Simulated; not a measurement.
Most stable of the computed structures of the (000-1) surface of 4H silicon carbide (C plane on top) against the chemical potentials. Δμ(H) counts from half an H2 molecule at 0 K; Δμ(Si) runs from -0.41 eV (C-rich) to 0 (Si-rich), a span set by the bulk's formation energy. Candidates: 2x2 C vacancy; full C adlayer on top sites; (√3x√3)R30° C adatom at T4; full Si adlayer on top sites; CH3 on every top atom; 2x2 Si adatom at T1; 2x2 cell from a buckled start; ideal C-terminated 1x1; 2x2 C adatom at H3; Si trimer, 2x2; 2x2 Si adatom at T4; H on every top atom; 2x2 C adatom at T4; (√3x√3)R30° C adatom at H3; 2x2 Si adatom at H3; C trimer, 2x2; (√3x√3)R30° Si adatom at H3; (√3x√3)R30° Si adatom at T4; 2x2 C adatom at T1. Reservoirs: Si: silicon, C: graphite. These are constructed structures in small cells; real faces may alloy, dewet or reconstruct in larger ones, and not all known structures of the face are among them. Slabs of about 11 Å, Fermi-Dirac smearing of 0.025 eV. Bottom of the slabs: H caps. Relaxed from the named starts with such symmetry as they have, on meshes of like density; energies extrapolated to zero smearing; some of the candidates run spin-polarised, others without spin; no spin-orbit coupling, no U.

Computed with PBE (plane waves to 420 eV, PAW).

| Δμ(H) (eV) | Δμ(Si) = -0.41 eV | Δμ(Si) = -0.31 eV | Δμ(Si) = -0.20 eV | Δμ(Si) = -0.10 eV | Δμ(Si) = 0.00 eV |
|---|---|---|---|---|---|
| -2.0 | 2x2 Si adatom at H3 | full Si adlayer on top sites | [?] | full Si adlayer on top sites | full Si adlayer on top sites |
| -1.5 | [?] | H on every top atom | H on every top atom | full Si adlayer on top sites | full Si adlayer on top sites |
| -1.0 | H on every top atom | H on every top atom | H on every top atom | H on every top atom | H on every top atom |
| -0.5 | H on every top atom | H on every top atom | H on every top atom | H on every top atom | H on every top atom |
| 0.0 | H on every top atom | H on every top atom | [?] | H on every top atom | H on every top atom |

Some entries are withheld; supply them.


- -2.0, Δμ(Si) = -0.20 eV: full Si adlayer on top sites
- -1.5, Δμ(Si) = -0.41 eV: H on every top atom
- 0.0, Δμ(Si) = -0.20 eV: H on every top atom
